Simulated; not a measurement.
Consider a 54-atom cell of Ga(As,Sb) started in the zinc blende structure, site fractions As 0.222, Sb 0.778, short-range order +0.04 among the nearest mixed sites (0 is random, a negative value favours unlike neighbours), space group P1 at the end. Its start:…

```yaml
crystal:
  lattice:
    - [-0.00013, 9.17044, 9.17040]
    - [9.17038, -0.00007, 9.17034]
    - [9.17032, 9.17032, -0.00001]
  atoms:
    - { symbol: Ga, position: [0.00529, 0.98749, 0.00537] }
    - { symbol: Ga, position: [0.99669, 0.99657, 0.34398] }
    - { symbol: Ga, position: [0.00447, 0.00343, 0.65343] }
    - { symbol: Ga, position: [0.00447, 0.33573, 0.00590] }
    - { symbol: Ga, position: [0.99660, 0.32924, 0.32982] }
    - { symbol: Ga, position: [0.00180, 0.33383, 0.66389] }
    - { symbol: Ga, position: [0.00832, 0.65861, 0.00714] }
    - { symbol: Ga, position: [0.00766, 0.67341, 0.32645] }
    - { symbol: Ga, position: [0.00515, 0.67171, 0.65357] }
    - { symbol: Ga, position: [0.33083, 0.00060, 0.00119] }
    - { symbol: Ga, position: [0.31920, 0.00397, 0.33846] }
    - { symbol: Ga, position: [0.33280, 0.00054, 0.66632] }
    - { symbol: Ga, position: [0.31948, 0.33812, 0.00439] }
    - { symbol: Ga, position: [0.33116, 0.33456, 0.33446] }
    - { symbol: Ga, position: [0.33324, 0.33419, 0.66568] }
    - { symbol: Ga, position: [0.31938, 0.67101, 0.00530] }
    - { symbol: Ga, position: [0.32026, 0.67046, 0.33848] }
    - { symbol: Ga, position: [0.33201, 0.66709, 0.66625] }
    - { symbol: Ga, position: [0.66714, 0.99944, 0.99910] }
    - { symbol: Ga, position: [0.67188, 0.00288, 0.33860] }
    - { symbol: Ga, position: [0.67248, 0.00472, 0.65248] }
    - { symbol: Ga, position: [0.66647, 0.33375, 0.00110] }
    - { symbol: Ga, position: [0.67497, 0.32503, 0.34159] }
    - { symbol: Ga, position: [0.67107, 0.33701, 0.65278] }
    - { symbol: Ga, position: [0.66697, 0.66634, 0.00025] }
    - { symbol: Ga, position: [0.67128, 0.65426, 0.33784] }
    - { symbol: Ga, position: [0.66728, 0.66781, 0.66468] }
    - { symbol: Sb, position: [0.07888, 0.08161, 0.09129] }
    - { symbol: As, position: [0.07872, 0.08648, 0.41358] }
    - { symbol: Sb, position: [0.08147, 0.08046, 0.75179] }
    - { symbol: As, position: [0.08038, 0.41729, 0.08862] }
    - { symbol: Sb, position: [0.07878, 0.42025, 0.41080] }
    - { symbol: Sb, position: [0.08142, 0.41961, 0.75183] }
    - { symbol: As, position: [0.08200, 0.74764, 0.08557] }
    - { symbol: As, position: [0.08043, 0.75503, 0.41391] }
    - { symbol: Sb, position: [0.08022, 0.75012, 0.75270] }
    - { symbol: Sb, position: [0.41221, 0.08640, 0.08650] }
    - { symbol: Sb, position: [0.41832, 0.08183, 0.41493] }
    - { symbol: Sb, position: [0.42067, 0.08245, 0.74787] }
    - { symbol: Sb, position: [0.41258, 0.41940, 0.08170] }
    - { symbol: Sb, position: [0.42174, 0.41753, 0.41438] }
    - { symbol: Sb, position: [0.41837, 0.41484, 0.75166] }
    - { symbol: Sb, position: [0.41246, 0.74834, 0.08639] }
    - { symbol: Sb, position: [0.41620, 0.75093, 0.41396] }
    - { symbol: Sb, position: [0.41472, 0.74911, 0.75385] }
    - { symbol: Sb, position: [0.75290, 0.08048, 0.08631] }
    - { symbol: As, position: [0.75520, 0.08400, 0.41511] }
    - { symbol: Sb, position: [0.75226, 0.08567, 0.74338] }
    - { symbol: Sb, position: [0.75224, 0.41304, 0.08973] }
    - { symbol: As, position: [0.75536, 0.41229, 0.41378] }
    - { symbol: Sb, position: [0.74921, 0.41564, 0.74791] }
    - { symbol: Sb, position: [0.75647, 0.74476, 0.08582] }
    - { symbol: Sb, position: [0.75539, 0.75015, 0.41243] }
    - { symbol: Sb, position: [0.75309, 0.75287, 0.74571] }
```

The mixing enthalpy is taken against the end members in the zinc blende type, relaxed in the same cell and mesh.

Computed with PBE (plane waves to 420 eV, PAW). Spin–orbit coupling is left out; with elements this heavy it can move edges by tenths of an eV. Its k-point mesh 2×2×2 shifted by 0.5, 0.5, 0.5, Fermi–Dirac width 0.01 eV.

```csv
end member,weight,volume per atom (Å³),PBE gap (eV)
GaAs,0.222,23.72,0.14
GaSb,0.778,29.99,closed
```

In GaSb, PBE puts the s-like conduction state below the p-like valence top at Γ, so the bands are inverted and there is no true gap.

Problem. Predict the alloy's volume, bond lengths, mixing enthalpy and gap.

Solution. 
```
Property                                                                                               Result
----------------------------------------------------------  -------------------------------------------------
volume per atom                                                                                      28.54 Å³
Ga–Sb bonds (within 1.22 times the sum of covalent radii)        2.675 Å on average, from 2.645 to 2.734 (84)
As–Ga bonds (within 1.22 times the sum of covalent radii)        2.553 Å on average, from 2.515 to 2.590 (24)
mixing enthalpy per site of the mixed sublattice                                                       37 meV
departure of the mean lattice parameter from Vegard's line  under 0.15 %, inside the noise of the relaxations
PBE gap over the mesh and listed points off it                                            closed or nearly so
```
